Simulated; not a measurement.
## Several settings converged on SrNiGe₂ (Cmcm, 8 atoms in the cell)

```
CELL_PARAMETERS angstrom
      2.21221    -8.62467     0.00000
      2.21221     8.62467     0.00000
      0.00000     0.00000     4.19818
ATOMIC_POSITIONS crystal
  Sr 0.89243 0.10757 0.75000
  Sr 0.10757 0.89243 0.25000
  Ni 0.68229 0.31771 0.75000
  Ni 0.31771 0.68229 0.25000
  Ge 0.54346 0.45654 0.75000
  Ge 0.45654 0.54346 0.25000
  Ge 0.25084 0.74916 0.75000
  Ge 0.74916 0.25084 0.25000
```

Base method: LDA (PW92), default PAW files made with PBE (plane waves).

Base settings: basis.ecutwfc = 30.9 Ry; kpoints.mp_grid.grid = 4 4 4; hamiltonian.xc = lda; hamiltonian.pseudopotentials = {kind: paw} (the program's default PAW files); scf.occupations.method = gaussian; scf.occupations.width = 0.0073 Ry.

Core times come from one kind of shared machine, to one figure; runs under 30 s give none.

**Zone-centre phonons against the cutoff**

In this ladder: phonons.method = dfpt.

The mesh stays at the base's, so the ladder's end is converged at best in this setting alone.

Frequencies are those of the unrelaxed cell, without the LO-TO term of polar crystals.

Only quantities that move along the ladder and can be compared are tabulated.

| basis.ecutwfc | highest zone-centre frequency (cm⁻¹) | lowest optical frequency (cm⁻¹) | core time / last (rough) |
|---|---|---|---|
| 15.4 Ry | 254.7 | 58.5 | 0.6 |
| 21.7 Ry | 219.9 | 82.2 | 0.9 |
| 30.9 Ry | 225.2 | 82.0 | 1 |
| 37.1 Ry | 225.2 | 82.0 | 1 |

Coarsest basis.ecutwfc that holds the highest zone-centre frequency within 1 cm⁻¹ of the last step, with all finer ones: 30.9 Ry; the step before is off by about 5 cm⁻¹.

Coarsest basis.ecutwfc that holds the lowest optical frequency within 5 cm⁻¹ of the last step, with all finer ones: 21.7 Ry; the step before is off by 23 cm⁻¹.

**The force threshold of a relaxation**

On SrNiGe₂ (Cm, 8 atoms in the cell): one atom moved by 0.15 angstrom.

In this ladder: relax = atoms.

The mesh stays at the base's, so the ladder's end is converged at best in this setting alone.

Only quantities that move along the ladder and can be compared are tabulated.

```tsv
relax.f_tol	largest force left (eV/Å)	relaxation steps	core time / last (rough)
0.2 eV/Å	0.0224	3	0.6
0.05 eV/Å	0.0198	4	0.6
0.02 eV/Å	0.0191	4	0.7
0.005 eV/Å	0.0047	4	0.7
0.001 eV/Å	0.0001	6	1
```

The largest force left is what the threshold itself bounds, so it shows where each run stopped, not how well the relaxed structure is converged.

On the base run: the starting cell comes from a database of computed structures (which also holds hypothetical and non-ambient phases and stackings), without a prior relaxation at this level. Its lattice was rescaled by up to half a per cent. Spin polarisation is off. In the base run, with a pressure of about -5 GPa the cell is away from its equilibrium volume at this level. Without a gap this mesh is coarse (it stands for a supercell whose shortest vector is 17 Å).

Keys are those of the program.
